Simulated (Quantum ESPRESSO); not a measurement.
**Input and output of a self-consistent single point for SrSi2Pd2 (I4/mmm, 5 atoms in the cell) (Quantum ESPRESSO)**

Method: LDA (PZ), GBRV 1.5 ultrasoft (LDA) pseudopotentials (plane waves; Quantum ESPRESSO).

Input:

```fortran
&CONTROL
    calculation = 'scf'
    prefix = 'Sr(SiPd)2'
    outdir = './out'
    pseudo_dir = './'
    tprnfor = .true.
    tstress = .true.
/
&SYSTEM
    ibrav = 7
    A = 4.304350000
    C = 10.000350000
    nat = 5
    ntyp = 3
    ecutwfc = 40
    ecutrho = 320
    occupations = 'smearing'
    smearing = 'gaussian'
    degauss = 0.0147
/
&ELECTRONS
    conv_thr = 1.0d-10
    mixing_beta = 0.7
/
ATOMIC_SPECIES
Sr    87.6200  sr_lda_v1.uspp.F.UPF
Si    28.0850  si_lda_v1.uspp.F.UPF
Pd   106.4200  pd_lda_v1.4.uspp.F.UPF
ATOMIC_POSITIONS {crystal}
Sr    0.000000000    0.000000000    0.000000000
Si    0.000000000    0.373610000    0.373610000
Si    0.000000000    0.626390000    0.626390000
Pd   -0.500000000    0.750000000    0.250000000
Pd   -0.500000000    0.250000000    0.750000000
K_POINTS {automatic}
9 9 9  0 0 0
```

Output, abridged:

```
     G-vector sticks info
     --------------------
     sticks:   dense  smooth     PW     G-vecs:    dense   smooth      PW
     Sum        2137    1073    327                60425    21411    3605

     bravais-lattice index     =            7
     lattice parameter (alat)  =       8.1340  a.u.
     unit-cell volume          =     625.1683 (a.u.)^3
     number of atoms/cell      =            5
     number of atomic types    =            3
     number of electrons       =        50.00
     number of Kohn-Sham states=           30
     kinetic-energy cutoff     =      40.0000  Ry
     charge density cutoff     =     320.0000  Ry
     scf convergence threshold =      1.0E-10
     mixing beta               =       0.7000
     number of iterations used =            8  plain     mixing
     Exchange-correlation=  SLA  PZ   NOGX NOGC
                           (   1   1   0   0   0   0   0)

     crystal axes: (cart. coord. in units of alat)
               a(1) = (   0.500000  -0.500000   1.161656 )
               a(2) = (   0.500000   0.500000   1.161656 )
               a(3) = (  -0.500000  -0.500000   1.161656 )

     reciprocal axes: (cart. coord. in units 2 pi/alat)
               b(1) = (  1.000000 -1.000000  0.000000 )
               b(2) = (  0.000000  1.000000  0.430420 )
               b(3) = ( -1.000000  0.000000  0.430420 )

     ./sr_lda_v1.uspp.F.UPF
     Pseudo is Ultrasoft + core correction, Zval = 10.0
     Using radial grid of  883 points,  6 beta functions with:
     Q(r) pseudized with  6 coefficients,  rinner =    1.400   1.400   1.400
                                                       1.400   1.400

     ./si_lda_v1.uspp.F.UPF
     Pseudo is Ultrasoft + core correction, Zval =  4.0
     Using radial grid of  899 points,  6 beta functions with:
     Q(r) pseudized with  8 coefficients,  rinner =    0.900   0.900   0.900
                                                       0.900   0.900

     ./pd_lda_v1.4.uspp.F.UPF
     Pseudo is Ultrasoft + core correction, Zval = 16.0
     Using radial grid of  887 points,  6 beta functions with:
     Q(r) pseudized with  8 coefficients,  rinner =    1.130   1.130   1.130
                                                       1.130   1.130

     atomic species   valence    mass     pseudopotential
     Sr               10.00    87.62000     Sr( 1.00)
     Si                4.00    28.08500     Si( 1.00)
     Pd               16.00   106.42000     Pd( 1.00)

     16 Sym. Ops., with inversion, found

   Cartesian axes

     site n.     atom                  positions (alat units)
         1        Sr     tau(   1) = (   0.0000000   0.0000000   0.0000000  )
         2        Si     tau(   2) = (   0.0000000   0.0000000   0.8680128  )
         3        Si     tau(   3) = (   0.0000000   0.0000000   1.4552997  )
         4        Pd     tau(   4) = (   0.0000000   0.5000000   0.5808281  )
         5        Pd     tau(   5) = (  -0.5000000   0.0000000   0.5808281  )

     number of k points=    75  Gaussian smearing, width (Ry)=  0.0147
                       cart. coord. in units 2pi/alat
        k(    1) = (   0.0000000   0.0000000   0.0000000), wk =   0.0027435
        k(    2) = (  -0.1111111   0.0000000   0.0478244), wk =   0.0219479
        k(    3) = (  -0.2222222   0.0000000   0.0956489), wk =   0.0219479
   [... 72 lines left out ...]

     Dense  grid:    60425 G-vectors     FFT dimensions: (  64,  64,  64)

     Smooth grid:    21411 G-vectors     FFT dimensions: (  45,  45,  45)

     Initial potential from superposition of free atoms

     starting charge      48.9717, renormalised to      50.0000

     negative rho (up, down):  2.116E-01 0.000E+00

     Self-consistent Calculation

     iteration #  1     ecut=    40.00 Ry     beta= 0.70
     Davidson diagonalization with overlap
     ethr =  1.00E-02,  avg # of iterations =  2.8

     negative rho (up, down):  2.085E-01 0.000E+00

     total energy              =    -482.57112944 Ry
     estimated scf accuracy    <       7.12838003 Ry

     iteration #  2     ecut=    40.00 Ry     beta= 0.70
     Davidson diagonalization with overlap
     ethr =  1.00E-02,  avg # of iterations =  3.1

     negative rho (up, down):  2.145E-01 0.000E+00

     total energy              =    -485.49491620 Ry
     estimated scf accuracy    <      19.83718238 Ry

     iteration #  3     ecut=    40.00 Ry     beta= 0.70
     Davidson diagonalization with overlap
     ethr =  1.00E-02,  avg # of iterations =  2.5

     negative rho (up, down):  2.162E-01 0.000E+00

     total energy              =    -487.20095771 Ry
     estimated scf accuracy    <       1.39062786 Ry

   [... 8 blocks of this kind left out ...]

     iteration # 12     ecut=    40.00 Ry     beta= 0.70
     Davidson diagonalization with overlap
     ethr =  1.36E-11,  avg # of iterations =  3.5

     negative rho (up, down):  2.176E-01 0.000E+00

     total energy              =    -487.36325900 Ry
     estimated scf accuracy    <          2.2E-10 Ry

     iteration # 13     ecut=    40.00 Ry     beta= 0.70
     Davidson diagonalization with overlap
     ethr =  4.39E-13,  avg # of iterations =  3.7

     negative rho (up, down):  2.176E-01 0.000E+00

     End of self-consistent calculation

          k = 0.0000 0.0000 0.0000 (  2671 PWs)   bands (ev):

   -38.6164 -38.6164 -38.5575 -38.5490 -38.5490 -38.5438 -22.4211  -4.5834
    -4.5423  -4.5423   1.9301   4.5736   6.4123   7.4176   7.4361   7.4361
     8.8428   8.8428   9.2727   9.3843   9.5525  10.0584  10.5022  11.1727
    11.1727  12.8697  13.8423  13.8423  15.8957  16.2327

          k =-0.1111 0.0000 0.0478 (  2664 PWs)   bands (ev):

   -38.6145 -38.6144 -38.5571 -38.5512 -38.5511 -38.5442 -22.4204  -4.5835
    -4.5639  -4.5399   2.0462   4.5659   6.5146   7.3411   7.4015   7.5839
     8.6023   8.7754   9.2218   9.4779   9.5372  10.1311  10.1858  10.8165
    11.5923  12.5579  13.6623  14.1267  16.3064  16.5762

   [... 73 blocks of this kind left out ...]

     the Fermi energy is    12.0334 ev

!    total energy              =    -487.36325900 Ry
     estimated scf accuracy    <          6.1E-11 Ry
     smearing contrib. (-TS)   =      -0.00442113 Ry
     internal energy E=F+TS    =    -487.35883787 Ry

     The total energy is F=E-TS. E is the sum of the following terms:
     one-electron contribution =    -211.34341588 Ry
     hartree contribution      =     133.97256249 Ry
     xc contribution           =     -89.26073362 Ry
     ewald contribution        =    -320.72725085 Ry

     convergence has been achieved in  13 iterations

     negative rho (up, down):  2.176E-01 0.000E+00

     Forces acting on atoms (cartesian axes, Ry/au):

     atom    1 type  1   force =     0.00000000    0.00000000   -0.00000000
     atom    2 type  2   force =     0.00000000    0.00000000   -0.01001673
     atom    3 type  2   force =     0.00000000    0.00000000    0.01001673
     atom    4 type  3   force =     0.00000000    0.00000000   -0.00000000
     atom    5 type  3   force =    -0.00000000    0.00000000    0.00000000

     Total force =     0.014166     Total SCF correction =     0.000007

     negative rho (up, down):  2.176E-01 0.000E+00
          total   stress  (Ry/bohr**3)                   (kbar)     P=      -54.60
  -0.00038307   0.00000000   0.00000000          -56.35        0.00        0.00
  -0.00000000  -0.00038307   0.00000000           -0.00      -56.35        0.00
   0.00000000   0.00000000  -0.00034729            0.00        0.00      -51.09

   JOB DONE.
```

The run converged in 13 iterations.

The starting cell comes from a database of computed structures (which also holds hypothetical and non-ambient phases and stackings), without a prior relaxation at this level. Spin polarisation is off. With a pressure of about -5 GPa the cell is away from its equilibrium volume at this level.

Cost on one core of a shared machine: roughly 3 min.
